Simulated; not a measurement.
Take ZrO$_{2}$ (space group P4_2/nmc, No. 137; a = 3.621 Å, c = 5.283 Å) as the base.

(Cell as relaxed with PBE.)

Levels (PAW): PBE (420 eV, no SOC); PBEsol (420 eV, scalar-relativistic without spin-orbit coupling).

Each level relaxes its own structure.

| base | PBE | PBEsol |
|---|---|---|
| volume per atom | 11.54 Å³ | 11.09 Å³ |
| lattice parameter a | 362.1 pm | 358.4 pm |
| band gap | 4.04 eV | 4.00 eV |

The change: a hydrostatic pressure of 4.5 GPa.

| quantity | PBE | PBEsol |
|---|---|---|
| smallest direct gap | 4.16 eV | 4.13 eV |
| band gap | 4.05 eV | 4.00 eV |
| electron mass | 2.2 mₑ along c, 0.60 mₑ across (at Γ) | 2.1 mₑ along c, 0.56 mₑ across (at Γ) |

PBE's smallest direct gap lies 0.03 eV above PBEsol's; PBE's band gap lies 0.05 eV above PBEsol's. Neither level is exact; PBEsol is the comparison here, not a measurement.

Load acts through the strain it causes; cell and atoms are relaxed under it. Masses are band curvatures over ±0.01 Å⁻¹ around the edge. No phonon test of stability was made. This is not the structure that ZrO2 has at room temperature and ambient pressure.
